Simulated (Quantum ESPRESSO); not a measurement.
# Short convergence ladders for NbN (P6_3/mmc, 4 atoms in the cell)

```
CELL_PARAMETERS angstrom
      2.96054     0.00000     0.00000
     -1.48027     2.56390     0.00000
      0.00000     0.00000     5.91589
ATOMIC_POSITIONS crystal
  Nb 0.00000 0.00000 0.50000
  Nb 0.00000 0.00000 0.00000
  N  0.66667 0.33333 0.25000
  N  0.33333 0.66667 0.75000
```

Base method: LDA (PZ), GBRV 1.5 ultrasoft (LDA) pseudopotentials (plane waves; Quantum ESPRESSO).

Base settings: ecutwfc = 40 Ry; ecutrho = 320 Ry; occupations = smearing; smearing = fermi-dirac; degauss = 0.0073499 Ry; potentials = {Nb: nb_lda_v1.uspp.F.UPF, N: n_lda_v1.2.uspp.F.UPF}; K_POINTS = automatic 6 6 3 0 0 0; conv_thr = 1e-09 Ry; mixing_beta = 0.4.

Core times come from one kind of shared machine, to one figure; runs under 30 s give none.

**Zone-centre phonons against the cutoff**

In this ladder: ph.x.tr2_ph = 1e-14; ph.x.fildyn = dyn.G; dynmat.x.fildyn = dyn.G; dynmat.x.asr = crystal. Moved along: ecutrho.

The mesh stays at the base's, so the ladder's end is converged at best in this setting alone.

Frequencies are those of the unrelaxed cell, without the LO-TO term of polar crystals.

Only quantities that move along the ladder and can be compared are tabulated.

```csv
ecutwfc,highest zone-centre frequency (cm⁻¹),lowest optical frequency (cm⁻¹)
20 Ry,502.9,183.7
24 Ry,488.2,183.4
28 Ry,511.3,186.7
40 Ry,509.8,186.5
60 Ry,509.9,186.5
```

Coarsest ecutwfc that holds the lowest optical frequency within 1 cm⁻¹ of the last step, with all finer ones: 28 Ry; the step before is off by 3.1 cm⁻¹.

Coarsest ecutwfc that holds the highest zone-centre frequency within 5 cm⁻¹ of the last step, with all finer ones: 28 Ry; the step before is off by 22 cm⁻¹.

**Zone-centre phonons against the mesh**

In this ladder: ph.x.tr2_ph = 1e-14; ph.x.fildyn = dyn.G; dynmat.x.fildyn = dyn.G; dynmat.x.asr = crystal.

Frequencies are those of the unrelaxed cell, without the LO-TO term of polar crystals.

Only quantities that move along the ladder and can be compared are tabulated.

| K_POINTS | highest zone-centre frequency (cm⁻¹) | lowest optical frequency (cm⁻¹) | core time / last (rough) |
|---|---|---|---|
| automatic 4 4 2 0 0 0 | 492.8 | 191.5 | 0.09 |
| automatic 6 6 3 0 0 0 | 509.8 | 186.5 | – |
| automatic 10 10 5 0 0 0 | 486.3 | 185.3 | 0.2 |
| automatic 12 12 6 0 0 0 | 493.0 | 186.0 | 0.4 |
| automatic 19 19 8 0 0 0 | 491.1 | 185.4 | 1 |

Coarsest K_POINTS that holds the highest zone-centre frequency within 1 cm⁻¹: not settled: the last two steps still differ by 1.9 cm⁻¹, over half the tolerance, so the ladder does not show it.

Coarsest K_POINTS that holds the lowest optical frequency within 5 cm⁻¹ of the last step, with all finer ones: automatic 6 6 3 0 0 0; the step before is off by 6.2 cm⁻¹.

**Zone-centre phonons against the SCF threshold**

In this ladder: ph.x.tr2_ph = 1e-14; ph.x.fildyn = dyn.G; dynmat.x.fildyn = dyn.G; dynmat.x.asr = crystal.

The mesh stays at the base's, so the ladder's end is converged at best in this setting alone.

Frequencies are those of the unrelaxed cell, without the LO-TO term of polar crystals.

Only quantities that move along the ladder and can be compared are tabulated.

| conv_thr | highest zone-centre frequency (cm⁻¹) | lowest optical frequency (cm⁻¹) | core time / last (rough) |
|---|---|---|---|
| 7.3e-05 Ry | 450.5 | 197.5 | 1 |
| 7.3e-07 Ry | 508.9 | 187.2 | 1 |
| 7.3e-09 Ry | 510.2 | 186.4 | 1 |
| 7.3e-13 Ry | 509.9 | 186.5 | 1 |

Coarsest conv_thr that holds the lowest optical frequency within 2 cm⁻¹ of the last step, with all finer ones: 7.3e-07 Ry; the step before is off by 11 cm⁻¹.

Coarsest conv_thr that holds the highest zone-centre frequency within 2 cm⁻¹ of the last step, with all finer ones: 7.3e-07 Ry; the step before is off by 59 cm⁻¹.

On the base run: the starting cell comes from a database of computed structures (which also holds hypothetical and non-ambient phases and stackings), without a prior relaxation at this level. Its lattice was rescaled by up to half a per cent. Spin polarisation is off. In the base run, with a pressure of about -22 GPa the cell is away from its equilibrium volume at this level. Without a gap this mesh is coarse (it stands for a supercell whose shortest vector is 18 Å).
